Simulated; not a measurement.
# MgO, response to strain

Consider MgO in the rock salt structure (space group Fm-3m, No. 225).

```xyz
2
Lattice="0.0000 2.1022 2.1022 2.1022 0.0000 2.1022 2.1022 2.1022 0.0000" Properties=species:S:1:pos:R:3 pbc="T T T"
Mg     0.0000     0.0000     0.0000
O      2.1022     2.1022     2.1022
```

Cartesian axes are those of the cell as printed.

Strains are applied to the cell and any free atomic positions relax; under biaxial strain the out-of-plane vector relaxes too.

All numbers come from Kohn–Sham DFT with the r2SCAN functional, run with PAW and 500 eV plane waves, spin-orbit coupling left out.

Candidates:
(a) biaxial strain −0.50 %, plane normal [001], relaxed out of plane
(b) biaxial strain −1.00 %, plane normal [001], relaxed out of plane
(c) biaxial strain −2.00 %, plane normal [001], relaxed out of plane
(d) biaxial strain −3.00 %, plane normal [001], relaxed out of plane
(e) biaxial strain −1.50 %, plane normal [001], relaxed out of plane

Notes on the quantities. energy relative to the base: free energy F.

Task: Order them by energy relative to the base, highest first.

Result: (d) biaxial strain −3.00 %, plane normal [001], relaxed out of plane (+20 meV/atom), (c) biaxial strain −2.00 %, plane normal [001], relaxed out of plane (+8.7 meV/atom), (e) biaxial strain −1.50 %, plane normal [001], relaxed out of plane (+4.8 meV/atom), (b) biaxial strain −1.00 %, plane normal [001], relaxed out of plane (+2.1 meV/atom), (a) biaxial strain −0.50 %, plane normal [001], relaxed out of plane (+0.5 meV/atom)

Whether these cells are dynamically stable was not tested.
